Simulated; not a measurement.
## SrTiO3: strain tensor (xx, yy, zz, yz, xz, xy) = (+0.36, +0.71, +0.48, +0.11, −0.01, +1.24) %

Take SrTiO₃ in the cubic perovskite structure (space group Pm-3m, No. 221; a = 3.936 Å) as the base. Axes: x, y, z lie along the cube axes.

It is then changed as follows: strain tensor (xx, yy, zz, yz, xz, xy) = (+0.36, +0.71, +0.48, +0.11, −0.01, +1.24) %, atoms relaxed at fixed cell.

All numbers come from DFT with PBE, PAW potentials and a 420 eV plane-wave cutoff, no spin-orbit coupling, earlier PAW set. k-mesh 8×8×8 (Γ-centred); smearing 0.05 eV (Fermi–Dirac).

```json
[
 {"quantity": "volume per atom", "base": "12.20 Å³", "changed": "12.39 Å³", "shift": "+0.19 Å³"},
 {"quantity": "space group", "base": "Pm-3m (No. 221)", "changed": "P-1 (No. 2)", "shift": "–"},
 {"quantity": "energy relative to the base (free energy F)", "base": "0 meV/atom", "changed": "+4.1 meV/atom", "shift": "+4.1 meV/atom"},
 {"quantity": "pressure (mean of the normal stresses, compression positive)", "base": "0.01 GPa", "changed": "-2.49 GPa", "shift": "-2.50 GPa"},
 {"quantity": "band gap", "base": "1.85 eV", "changed": "1.76 eV", "shift": "-0.09 eV"},
 {"quantity": "gap character", "base": "–", "changed": "indirect, R₂ → Γ", "shift": "–"},
 {"quantity": "smallest direct gap", "base": "2.20 eV", "changed": "2.07 eV", "shift": "-0.13 eV"},
 {"quantity": "stress (xx, yy, zz, yz, xz, xy; compression positive)", "base": "–", "changed": "(-2.18, -2.87, -2.43, -0.23, 0.01, -2.65) GPa", "shift": "–"}
]
```

Whether these cells are dynamically stable was not tested. All final runs are without spin polarisation. Many cubic perovskites are stable only at high temperature; tilts and polar distortions were not tested. Labels are those of the standard path for the cell's own space group.
